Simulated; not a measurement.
The parent structure is PbF$_{2}$ in the fluorite structure (space group Fm-3m, No. 225; a = 6.001 Å). Axes: x, y, z lie along the cube axes.

All numbers come from PBE (PAW, no spin-orbit coupling).

Before the change:

The pressure is 0.00 GPa and the shortest interatomic distance is 2.598 Å.

It is then changed as follows: tensor shear ε_xy = +0.86 % (engineering shear γ = 0.0172); the atoms relax in the strained cell.

How does this affect the pressure, energy relative to the base and shortest interatomic distance?

The pressure (mean of the normal stresses, compression positive) stays essentially unchanged (0.00 GPa against 0.01 GPa); the energy rises by 0.3 meV/atom; the shortest interatomic distance falls by 0.0095 Å (2.598 Å → 2.589 Å).

Stability against distortions was not tested.
